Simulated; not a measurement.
The reference is MnPd (space group P4/mmm, No. 123; ferromagnetic; relaxed with 0.1 eV smearing).

```yaml
crystal:
  lattice:
    - [2.93504, 0.00000, 0.00000]
    - [0.00000, 2.93504, 0.00000]
    - [0.00000, 0.00000, 3.34614]
  atoms:
    - { symbol: Mn, position: [0.00000, 0.00000, 0.00000] }
    - { symbol: Pd, position: [0.50000, 0.50000, 0.50000] }
```

Cartesian axes are those of the cell as printed.

Level of theory: PBEsol (PAW, spin-orbit coupling left out).

Before the change:

| Item | Value |
|---|---|
| Pressure | 0.0 GPa |
| Volume per atom | 14.41 Å³ |
| Band gap | zero |

Modification: compressive biaxial strain of 0.52 % in the plane normal to [001], as in epitaxy on a mismatched substrate; the out-of-plane cell vector and the atoms relax.

Q: Predict the new pressure.

A: The pressure (mean of the normal stresses, compression positive) goes from zero to 0.2 GPa.

Q: Estimate the effect on the volume per atom.

A: The volume per atom falls by 0.03 Å³ (14.41 Å³ → 14.38 Å³).

Q: What happens to the band gap?

A: The band gap stays zero.

The magnetic state is the one reached from the starting moments; the real material's order can differ, and small cells can't hold many antiferromagnetic ones. Stability against distortions was not tested.
